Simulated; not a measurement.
# (ZnO)6/(CdO)6 wurtzite (0001) superlattice on ZnO +1.0% (CdO held in this type, which need not be the stable form)

A (0001) superlattice of 6 layers of ZnO and 6 of CdO (both in the wurtzite type), in-plane lattice that of ZnO strained by +1 %; the cell holds Zn6O12Cd6 (CdO held in this type, which need not be the stable form).

Level of theory: PBE (plane waves to 420 eV, PAW). No spin–orbit coupling; PBE gaps are too small against experiment. Its k-point mesh 12×12×1, Fermi–Dirac width 0.01 eV.

period: 35.11 Å
in-plane lattice vector: 3.312 Å
strain of bulk ZnO held on this lattice, in plane and along the normal: +1.00 %, then -0.94 %
strain of bulk CdO held on this lattice, in plane and along the normal: -9.75 %, then +10.89 %
PBE gap of the superlattice over the mesh and listed points off it: under 0.05 eV
slope of the mean potential energy in ZnO: +7.9 MV/cm × e
slope of the mean potential energy in CdO: -5.5 MV/cm × e

```yaml
crystal:
  lattice:
    - [3.31228, 0.00000, 0.00000]
    - [-1.65614, 2.86852, 0.00000]
    - [0.00000, 0.00000, 35.11397]
  atoms:
    - { symbol: Zn, position: [0.33333, 0.66667, 0.00244] }
    - { symbol: O, position: [0.33333, 0.66667, 0.05899] }
    - { symbol: Zn, position: [0.66667, 0.33333, 0.07749] }
    - { symbol: O, position: [0.66667, 0.33333, 0.13406] }
    - { symbol: Zn, position: [0.33333, 0.66667, 0.15255] }
    - { symbol: O, position: [0.33333, 0.66667, 0.20913] }
    - { symbol: Zn, position: [0.66667, 0.33333, 0.22761] }
    - { symbol: O, position: [0.66667, 0.33333, 0.28419] }
    - { symbol: Zn, position: [0.33333, 0.66667, 0.30271] }
    - { symbol: O, position: [0.33333, 0.66667, 0.35923] }
    - { symbol: Zn, position: [0.66667, 0.33333, 0.37797] }
    - { symbol: O, position: [0.66667, 0.33333, 0.43363] }
    - { symbol: Cd, position: [0.33333, 0.66667, 0.46326] }
    - { symbol: O, position: [0.33333, 0.66667, 0.52483] }
    - { symbol: Cd, position: [0.66667, 0.33333, 0.55487] }
    - { symbol: O, position: [0.66667, 0.33333, 0.61632] }
    - { symbol: Cd, position: [0.33333, 0.66667, 0.64637] }
    - { symbol: O, position: [0.33333, 0.66667, 0.70787] }
    - { symbol: Cd, position: [0.66667, 0.33333, 0.73784] }
    - { symbol: O, position: [0.66667, 0.33333, 0.79945] }
    - { symbol: Cd, position: [0.33333, 0.66667, 0.82926] }
    - { symbol: O, position: [0.33333, 0.66667, 0.89114] }
    - { symbol: Cd, position: [0.66667, 0.33333, 0.92069] }
    - { symbol: O, position: [0.66667, 0.33333, 0.98384] }
```
